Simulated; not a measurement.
Input for (SrTiO3)4/(BaTiO3)4 cubic perovskite (001) superlattice on BaTiO3 (BaTiO3 held in this type, which need not be the stable form; untilted and non-polar, as the cell's symmetry holds it, where a distortion can lie lower):

Input:
```yaml
crystal:
  lattice:
    - [4.019289037, 0.0, 0.0]
    - [0.0, 4.019289037, 0.0]
    - [0.0, 0.0, 31.477798299]
  atoms:
    - { symbol: Sr, position: [0.0, 0.0, 0.0] }
    - { symbol: O, position: [0.5, 0.5, 0.0] }
    - { symbol: Ti, position: [0.5, 0.5, 0.0611568] }
    - { symbol: O, position: [0.5, 0.0, 0.0611568] }
    - { symbol: O, position: [0.0, 0.5, 0.0611568] }
    - { symbol: Sr, position: [0.0, 0.0, 0.1223135] }
    - { symbol: O, position: [0.5, 0.5, 0.1223135] }
    - { symbol: Ti, position: [0.5, 0.5, 0.1834703] }
    - { symbol: O, position: [0.5, 0.0, 0.1834703] }
    - { symbol: O, position: [0.0, 0.5, 0.1834703] }
    - { symbol: Sr, position: [0.0, 0.0, 0.2446271] }
    - { symbol: O, position: [0.5, 0.5, 0.2446271] }
    - { symbol: Ti, position: [0.5, 0.5, 0.3057838] }
    - { symbol: O, position: [0.5, 0.0, 0.3057838] }
    - { symbol: O, position: [0.0, 0.5, 0.3057838] }
    - { symbol: Sr, position: [0.0, 0.0, 0.3669406] }
    - { symbol: O, position: [0.5, 0.5, 0.3669406] }
    - { symbol: Ti, position: [0.5, 0.5, 0.4280973] }
    - { symbol: O, position: [0.5, 0.0, 0.4280973] }
    - { symbol: O, position: [0.0, 0.5, 0.4280973] }
    - { symbol: Ba, position: [0.0, 0.0, 0.4919406] }
    - { symbol: O, position: [0.5, 0.5, 0.4919406] }
    - { symbol: Ti, position: [0.5, 0.5, 0.5557838] }
    - { symbol: O, position: [0.5, 0.0, 0.5557838] }
    - { symbol: O, position: [0.0, 0.5, 0.5557838] }
    - { symbol: Ba, position: [0.0, 0.0, 0.6196271] }
    - { symbol: O, position: [0.5, 0.5, 0.6196271] }
    - { symbol: Ti, position: [0.5, 0.5, 0.6834703] }
    - { symbol: O, position: [0.5, 0.0, 0.6834703] }
    - { symbol: O, position: [0.0, 0.5, 0.6834703] }
    - { symbol: Ba, position: [0.0, 0.0, 0.7473135] }
    - { symbol: O, position: [0.5, 0.5, 0.7473135] }
    - { symbol: Ti, position: [0.5, 0.5, 0.8111568] }
    - { symbol: O, position: [0.5, 0.0, 0.8111568] }
    - { symbol: O, position: [0.0, 0.5, 0.8111568] }
    - { symbol: Ba, position: [0.0, 0.0, 0.875] }
    - { symbol: O, position: [0.5, 0.5, 0.875] }
    - { symbol: Ti, position: [0.5, 0.5, 0.9388432] }
    - { symbol: O, position: [0.5, 0.0, 0.9388432] }
    - { symbol: O, position: [0.0, 0.5, 0.9388432] }
basis:
  ecutwfc: 420
  ecutrho_ratio: 4
  xc_grid: 2
kpoints:
  mp_grid: { grid: [6, 6, 1] }
hamiltonian:
  xc: pbe
  dispersion: none
  pseudopotentials: { kind: paw }
scf:
  n_extra_bands: 22
  occupations: { method: fermi_dirac, width: 0.01 }
output:
  forces: true
  stress: true
  eigenstates:
    kpoints:
      - [0, 0, 0]
      - [0, 0, 0.5]
      - [0.5, 0.5, 0]
      - [0.5, 0, 0]
      - [0, 0.5, 0]
    e_range: [-4.0, 6.0]
    localisation: true
relax:
  f_tol: 0.02
  max_steps: 60
  cell: { fix: [a, b, angles], stress_tol: 0.08 }
```

All values below come from PBE (plane waves to 420 eV, PAW). No spin–orbit coupling; the runs are not spin-polarised. Its k-point mesh 6×6×1, Fermi–Dirac width 0.01 eV.

Problem. Write the closing report of this run, without the band table and long remarks, to eight decimals at most.

Solution. 
```
SCF converged after 6 iterations
Free energy (F): -71656.020090 eV
Harris-Foulkes:  -71656.020090 eV  (|F-HF|=0.00e0)
Internal energy: -71656.020090 eV  (E = F + TS)
E sigma→0 (E₀):  -71656.020090 eV
Fermi energy:    10.600851 eV
--- Per-component energies (eV) ---
  E_band       = -1522.575235
  E_kinetic    = 8044.721385
  E_local      = -18494.481622  (includes V_loc(G=0)·N_el)
  E_nonlocal   = 2203.908268
  E_hartree    = 6837.538333
  E_xc         = -3945.028889
  E_vxc        = -4464.339183  (∫ρ·V_xc dr)
  E_paw        = -43828.853546  (= ΣΔE_a)
  E_vpaw       = -2487.520306  (= ΣTr[D̂ρ^β])
  E_aug_tail   = 0.059382  (compensation charges beyond the density's cutoff)
  E_ewald      = -22473.883402
  E_smearing   = 0.000000  (= −TS)
  E_closure    = 0.000000  (closes the sum)
  Σ components = -71656.020090   (vs F -71656.020090, Δ=0.00e0)
--- Forces (eV/Å), atoms counted from 1 ---
  atom   1  Sr     0.00000000     0.00000000     0.00117439
  atom   2  O      0.00000000     0.00000000    -0.00147848
  atom   3  Ti     0.00000000     0.00000000    -0.00056579
  atom   4  O     0.00000000     0.00000000    -0.00030350
  atom   5  O      0.00000000     0.00000000    -0.00030350
  atom   6  Sr     0.00000000     0.00000000     0.00158395
  atom   7  O      0.00000000     0.00000000    -0.00192973
  atom   8  Ti     0.00000000     0.00000000     0.00000000
  atom   9  O      0.00000000     0.00000000     0.00000000
  atom  10  O      0.00000000     0.00000000     0.00000000
  atom  11  Sr     0.00000000     0.00000000    -0.00158395
  atom  12  O      0.00000000     0.00000000     0.00192973
  atom  13  Ti     0.00000000     0.00000000     0.00056579
  atom  14  O     0.00000000     0.00000000     0.00030350
  atom  15  O      0.00000000     0.00000000     0.00030350
  atom  16  Sr     0.00000000     0.00000000    -0.00117439
  atom  17  O      0.00000000     0.00000000     0.00147848
  atom  18  Ti     0.00000000     0.00000000    -0.00295911
  atom  19  O      0.00000000     0.00000000     0.00056421
  atom  20  O      0.00000000     0.00000000     0.00056421
  atom  21  Ba     0.00000000     0.00000000     0.00080113
  atom  22  O      0.00000000     0.00000000    -0.00182870
  atom  23  Ti     0.00000000     0.00000000     0.00178023
  atom  24  O      0.00000000     0.00000000    -0.00006175
  atom  25  O      0.00000000     0.00000000    -0.00006175
  atom  26  Ba     0.00000000     0.00000000     0.00031535
  atom  27  O      0.00000000     0.00000000     0.00016681
  atom  28  Ti     0.00000000     0.00000000     0.00000000
  atom  29  O      0.00000000     0.00000000     0.00000000
  atom  30  O      0.00000000     0.00000000     0.00000000
  atom  31  Ba     0.00000000     0.00000000    -0.00031535
  atom  32  O      0.00000000     0.00000000    -0.00016681
  atom  33  Ti     0.00000000     0.00000000    -0.00178023
  atom  34  O      0.00000000     0.00000000     0.00006175
  atom  35  O      0.00000000     0.00000000     0.00006175
  atom  36  Ba     0.00000000     0.00000000    -0.00080113
  atom  37  O      0.00000000     0.00000000     0.00182870
  atom  38  Ti     0.00000000     0.00000000     0.00295911
  atom  39  O      0.00000000     0.00000000    -0.00056421
  atom  40  O      0.00000000     0.00000000    -0.00056421
  max |Σ_I F_I| component: 3.90e-18 eV/Å
--- Stress (GPa, compression-positive) ---
       -3.217282       0.000000       0.000000
        0.000000      -3.217282       0.000000
        0.000000       0.000000       0.058547
  P = ⅓ Tr σ = -2.1253 GPa (-21.253 kbar)
--- Relaxed structure (5 steps of the walk, 5 accepted, 1 SCFs on fresh bases) ---
  F+E_penalty+E_count = -71656.02008964 eV   max|allowed force component| = 2.959e-3 eV/Å   (the final SCF, on the basis selected at the relaxed cell)
  cell:  # Å, volume = 510.7433 Å³
    - [4.01928904, 0.0, 0.0]
    - [0.0, 4.01928904, 0.0]
    - [0.0, 0.0, 31.61580066]
  atoms:
    - { symbol: Sr, position: [0.0, 0.0, -0.00093993] }
    - { symbol: O, position: [0.5, 0.5, -0.00098104] }
    - { symbol: Ti, position: [0.5, 0.5, 0.06055544] }
    - { symbol: O, position: [0.5, 0.0, 0.06057116] }
    - { symbol: O, position: [0.0, 0.5, 0.06057116] }
    - { symbol: Sr, position: [0.0, 0.0, 0.12197047] }
    - { symbol: O, position: [0.5, 0.5, 0.12199358] }
    - { symbol: Ti, position: [0.5, 0.5, 0.18347029] }
    - { symbol: O, position: [0.5, 0.0, 0.18347029] }
    - { symbol: O, position: [0.0, 0.5, 0.18347029] }
    - { symbol: Sr, position: [0.0, 0.0, 0.24497012] }
    - { symbol: O, position: [0.5, 0.5, 0.24494700] }
    - { symbol: Ti, position: [0.5, 0.5, 0.30638515] }
    - { symbol: O, position: [0.5, 0.0, 0.30636942] }
    - { symbol: O, position: [0.0, 0.5, 0.30636942] }
    - { symbol: Sr, position: [0.0, 0.0, 0.36788051] }
    - { symbol: O, position: [0.5, 0.5, 0.36792162] }
    - { symbol: Ti, position: [0.5, 0.5, 0.42915129] }
    - { symbol: O, position: [0.5, 0.0, 0.42830763] }
    - { symbol: O, position: [0.0, 0.5, 0.42830763] }
    - { symbol: Ba, position: [0.0, 0.0, 0.49273907] }
    - { symbol: O, position: [0.5, 0.5, 0.49291895] }
    - { symbol: Ti, position: [0.5, 0.5, 0.55633185] }
    - { symbol: O, position: [0.5, 0.0, 0.55630121] }
    - { symbol: O, position: [0.0, 0.5, 0.55630121] }
    - { symbol: Ba, position: [0.0, 0.0, 0.61992363] }
    - { symbol: O, position: [0.5, 0.5, 0.61992626] }
    - { symbol: Ti, position: [0.5, 0.5, 0.68347029] }
    - { symbol: O, position: [0.5, 0.0, 0.68347029] }
    - { symbol: O, position: [0.0, 0.5, 0.68347029] }
    - { symbol: Ba, position: [0.0, 0.0, 0.74701695] }
    - { symbol: O, position: [0.5, 0.5, 0.74701433] }
    - { symbol: Ti, position: [0.5, 0.5, 0.81060873] }
    - { symbol: O, position: [0.5, 0.0, 0.81063938] }
    - { symbol: O, position: [0.0, 0.5, 0.81063938] }
    - { symbol: Ba, position: [0.0, 0.0, 0.87420151] }
    - { symbol: O, position: [0.5, 0.5, 0.87402164] }
    - { symbol: Ti, position: [0.5, 0.5, 0.93778930] }
    - { symbol: O, position: [0.5, 0.0, 0.93863296] }
    - { symbol: O, position: [0.0, 0.5, 0.93863296] }
```

Cost: around 9 core-minutes (rough).
